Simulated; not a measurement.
Base system: SnO in the litharge type structure (space group P4/nmm, No. 129; a = 3.7927 Å, c = 4.7644 Å; layered, stacked along the Cartesian z axis). Axes: x, y, z lie along a, b, c of the conventional cell.

The values are results of Kohn–Sham DFT with the r2SCAN+rVV10 functional, run with PAW and 500 eV plane waves, spin-orbit coupling left out, earlier PAW set, not measurements.

Before the change:

The volume per atom comes out as 17.13 Å³.

The change: uniaxial stress, 3 GPa compression along x; all other stress components relax to zero.

Problem. Estimate the effect on the energy relative to the base.

Solution. The energy grows by 14 meV/atom.

Problem. What happens to the volume per atom?

Solution. The volume per atom grows by 0.07 Å³ to 17.20 Å³.

Load acts through the strain it causes; cell and atoms are relaxed under it. Stability under load was not tested beyond the relaxation. All final runs are without spin polarisation.
